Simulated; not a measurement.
Start of a relaxation of (ScN)6/(TaC)6 rock salt (001) superlattice on TaC:

```xyz
24
Lattice="3.1696 0.0000 0.0000 0.0000 3.1696 0.0000 0.0000 0.0000 26.9757" Properties=species:S:1:pos:R:3 pbc="T T T"
Sc     0.0000     0.0000     0.0000
N      1.5848     1.5848     0.0000
Sc     1.5848     1.5848     2.2649
N      0.0000     0.0000     2.2649
Sc     0.0000     0.0000     4.5298
N      1.5848     1.5848     4.5298
Sc     1.5848     1.5848     6.7947
N      0.0000     0.0000     6.7947
Sc     0.0000     0.0000     9.0596
N      1.5848     1.5848     9.0596
Sc     1.5848     1.5848    11.3245
N      0.0000     0.0000    11.3245
Ta     0.0000     0.0000    13.5725
C      1.5848     1.5848    13.5725
Ta     1.5848     1.5848    15.8036
C      0.0000     0.0000    15.8036
Ta     0.0000     0.0000    18.0346
C      1.5848     1.5848    18.0346
Ta     1.5848     1.5848    20.2656
C      0.0000     0.0000    20.2656
Ta     0.0000     0.0000    22.4967
C      1.5848     1.5848    22.4967
Ta     1.5848     1.5848    24.7277
C      0.0000     0.0000    24.7277
```

These are PBE (plane waves to 420 eV, PAW) values and carry that method's errors. Scalar-relativistic, without spin–orbit coupling; the runs are not spin-polarised. Its k-point mesh 12×12×2, Fermi–Dirac width 0.05 eV.

Held fixed: cell quantities a, b, angles; free forces relaxed under 0.02 eV/Å.

**Question.** What does it relax into, and how much energy is released?

**Answer.** The energy falls by 0.063 eV, and the end has space group P4/nmm, which the start had and the run cannot lower.

```xyz
24
Lattice="3.1696 0.0000 0.0000 0.0000 3.1696 0.0000 0.0000 0.0000 26.9581" Properties=species:S:1:pos:R:3 pbc="T T T"
Sc     0.0000     0.0000     0.0469
N      1.5848     1.5848    -0.0285
Sc     1.5848     1.5848     2.2916
N      0.0000     0.0000     2.2597
Sc     0.0000     0.0000     4.5362
N      1.5848     1.5848     4.5225
Sc     1.5848     1.5848     6.7810
N      0.0000     0.0000     6.7946
Sc     0.0000     0.0000     9.0256
N      1.5848     1.5848     9.0575
Sc     1.5848     1.5848    11.2702
N      0.0000     0.0000    11.3457
Ta     0.0000     0.0000    13.5500
C      1.5848     1.5848    13.5533
Ta     1.5848     1.5848    15.7833
C      0.0000     0.0000    15.7790
Ta     0.0000     0.0000    17.9972
C      1.5848     1.5848    18.0319
Ta     1.5848     1.5848    20.2781
C      0.0000     0.0000    20.2434
Ta     0.0000     0.0000    22.4919
C      1.5848     1.5848    22.4963
Ta     1.5848     1.5848    24.7253
C      0.0000     0.0000    24.7220
```
